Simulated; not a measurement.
Start from Cu in the fcc (Cu type) structure (space group Fm-3m, No. 225; a = 3.630 Å).

The other end (x = 1) is Au in the fcc (Cu type) structure (space group Fm-3m, No. 225): 17.96 Å³/atom, gap zero.

Level of theory: PBE, PAW, cutoff 420 eV, no spin-orbit coupling.

For the base:

Shortest interatomic distance: 4.850 bohr

The change: a fraction x = 0.667 of the Cu sites is given to Au, ordered in a cell of 3 atoms (starting symmetry I4/mmm) and fully relaxed.

Starting cell:

```
CELL_PARAMETERS angstrom
      0.00000    -1.99830    -1.99830
      0.00000    -1.99830     1.99830
     -5.99489     1.99830     0.00000
ATOMIC_POSITIONS crystal
  Au 0.00000 0.00000 0.00000
  Au 0.33333 0.33333 0.66667
  Cu 0.66667 0.66667 0.33333
```

What does the calculation give for the mixing energy after the change?

The mixing energy is -0.04 eV/atom (to 0.01 eV only: unlike meshes or grids).

What happens to the deviation of the volume from the linear?

The deviation of the volume from the linear (Vegard-type) interpolation comes out as +0.3 %.

Estimate the effect on the shortest interatomic distance.

The shortest interatomic distance increases by 0.279 bohr to 5.129 bohr.

Each cell is one ordered arrangement of few atoms, which overstates ordering effects compared with a random alloy. No phonon test of stability was made. The final runs are not spin-polarised.
